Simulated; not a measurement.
An input for Cu 15R (hchhh) (a stacking that need not occur in nature):

Input:
```yaml
crystal:
  lattice:
    - [2.566797603, 0.0, 0.0]
    - [-1.283398801, 2.222911931, -0.000000018]
    - [0.0, -0.000000251, 31.436721697]
  atoms:
    - { symbol: Cu, position: [0.0, 0.0, 0.0] }
    - { symbol: Cu, position: [0.6666667, 1.3333333, 0.0666667] }
    - { symbol: Cu, position: [0.3333333, 0.6666667, 0.1333333] }
    - { symbol: Cu, position: [0.6666667, 1.3333333, 0.2] }
    - { symbol: Cu, position: [0.3333333, 0.6666667, 0.2666667] }
    - { symbol: Cu, position: [0.6666667, 1.3333333, 0.3333333] }
    - { symbol: Cu, position: [0.3333333, 0.6666667, 0.4] }
    - { symbol: Cu, position: [0.0, 0.0, 0.4666667] }
    - { symbol: Cu, position: [0.3333333, 0.6666667, 0.5333333] }
    - { symbol: Cu, position: [0.0, 0.0, 0.6] }
    - { symbol: Cu, position: [0.3333333, 0.6666667, 0.6666667] }
    - { symbol: Cu, position: [0.0, 0.0, 0.7333333] }
    - { symbol: Cu, position: [0.6666667, 1.3333333, 0.8] }
    - { symbol: Cu, position: [0.0, 0.0, 0.8666667] }
    - { symbol: Cu, position: [0.6666667, 1.3333333, 0.9333333] }
basis:
  ecutwfc: 420
  ecutrho_ratio: 4
  xc_grid: 2
kpoints:
  mp_grid: { grid: [27, 27, 3] }
hamiltonian:
  xc: pbe
  dispersion: none
  pseudopotentials: { kind: paw }
scf:
  n_extra_bands: 39
  occupations: { method: fermi_dirac, width: 0.1 }
output:
  forces: true
  stress: true
relax:
  f_tol: 0.01
  max_steps: 60
  cell: { stress_tol: 0.03 }
```

Method: PBE (plane waves to 420 eV, PAW). No spin–orbit coupling. Its k-point mesh 27×27×3, Fermi–Dirac width 0.1 eV.

Q: Write the closing report of this run, without the band table and long remarks, to eight decimals at most.

A: 
```
SCF converged after 10 iterations
Free energy (F): -99377.593974 eV
Harris-Foulkes:  -99377.593974 eV  (|F-HF|=1.46e-11)
Internal energy: -99377.429321 eV  (E = F + TS)
E sigma→0 (E₀):  -99377.511647 eV
Entropy (-TS):   -0.164653 eV (-10.977 meV/atom)
Fermi energy:    16.488493 eV
--- Per-component energies (eV) ---
  E_band       = -5460.342412
  E_kinetic    = 4496.805032
  E_local      = -61124.478122  (includes V_loc(G=0)·N_el)
  E_nonlocal   = 5848.665453
  E_hartree    = 26915.365714
  E_xc         = -1342.121348
  E_vxc        = -1731.892628  (∫ρ·V_xc dr)
  E_paw        = -24944.534907  (= ΣΔE_a)
  E_vpaw       = -6780.177227  (= ΣTr[D̂ρ^β])
  E_aug_tail   = 0.003651  (compensation charges beyond the density's cutoff)
  E_ewald      = -49227.134795
  E_smearing   = -0.164653  (= −TS)
  E_closure    = 0.000000  (closes the sum)
  Σ components = -99377.593974   (vs F -99377.593974, Δ=0.00e0)
--- Forces (eV/Å), atoms counted from 1 ---
  atom   1  Cu    0.00000000    0.00000000    -0.00006360
  atom   2  Cu     0.00000000    0.00000000     0.00000000
  atom   3  Cu     0.00000000     0.00000000     0.00006360
  atom   4  Cu    0.00000000     0.00000000     0.00003652
  atom   5  Cu     0.00000000    0.00000000    -0.00003652
  atom   6  Cu    0.00000000    0.00000000    -0.00006360
  atom   7  Cu    0.00000000    0.00000000     0.00000000
  atom   8  Cu     0.00000000     0.00000000     0.00006360
  atom   9  Cu    0.00000000     0.00000000     0.00003652
  atom  10  Cu     0.00000000    0.00000000    -0.00003652
  atom  11  Cu    0.00000000    0.00000000    -0.00006360
  atom  12  Cu    0.00000000     0.00000000    0.00000000
  atom  13  Cu     0.00000000     0.00000000     0.00006360
  atom  14  Cu    0.00000000     0.00000000     0.00003652
  atom  15  Cu     0.00000000    0.00000000    -0.00003652
  max |Σ_I F_I| component: 4.63e-18 eV/Å
--- Stress (GPa, compression-positive) ---
       -0.001000      0.000000       0.000000
       0.000000      -0.001000      0.000000
        0.000000      0.000000      -0.005914
  P = ⅓ Tr σ = -0.0026 GPa (-0.026 kbar)
--- Relaxed structure (4 steps of the walk, 4 accepted, 1 SCFs on fresh bases) ---
  F+E_penalty+E_count = -99377.59397392 eV   max|allowed force component| = 6.360e-5 eV/Å   (the final SCF, on the basis selected at the relaxed cell)
  cell:  # Å, volume = 179.5183 Å³
    - [2.56305063, 0.0, 0.0]
    - [-1.28152531, 2.21966695, 0.0]
    - [0.0, 1.78589482e-9, 31.55466912]
  atoms:
    - { symbol: Cu, position: [0.0, 0.0, 0.00010829] }
    - { symbol: Cu, position: [0.66666667, 1.33333333, 0.06666667] }
    - { symbol: Cu, position: [0.33333333, 0.66666667, 0.13322505] }
    - { symbol: Cu, position: [0.66666667, 1.33333333, 0.19998199] }
    - { symbol: Cu, position: [0.33333333, 0.66666667, 0.26668468] }
    - { symbol: Cu, position: [0.66666667, 1.33333333, 0.33344162] }
    - { symbol: Cu, position: [0.33333333, 0.66666667, 0.40000000] }
    - { symbol: Cu, position: [0.0, 0.0, 0.46655838] }
    - { symbol: Cu, position: [0.33333333, 0.66666667, 0.53331532] }
    - { symbol: Cu, position: [0.0, 0.0, 0.60001801] }
    - { symbol: Cu, position: [0.33333333, 0.66666667, 0.66677495] }
    - { symbol: Cu, position: [0.0, 0.0, 0.73333333] }
    - { symbol: Cu, position: [0.66666667, 1.33333333, 0.79989171] }
    - { symbol: Cu, position: [0.0, 0.0, 0.86664866] }
    - { symbol: Cu, position: [0.66666667, 1.33333333, 0.93335134] }
```

Cost: very roughly 30 core-minutes.
